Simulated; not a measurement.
PbI₂ (R-3m, No. 166) was calculated with PBE-D3(BJ) (PAW).

Settings: plane-wave cutoff 500 eV, 10×10×10 k mesh, Fermi–Dirac smearing 0.05 eV, scalar-relativistic PAW data made under PBE.

Computed at the level's own relaxed cell.

**Question.** Predict the volume per atom, equilibrium lattice constant a, lattice parameter c and band gap.

**Answer.** 
- volume per atom = 42.22 Å³/atom
- equilibrium lattice constant a = 4.552 Å
- lattice parameter c = 21.177 Å
- band gap = 2.22 eV (on the SCF k mesh)

Spin–orbit coupling is not included; with these elements it can move the gap by several tenths of an eV or more.

Computed values are for the static lattice.

Computing time: around 5 core-minutes (rough).

The program is a code for electronic structure.
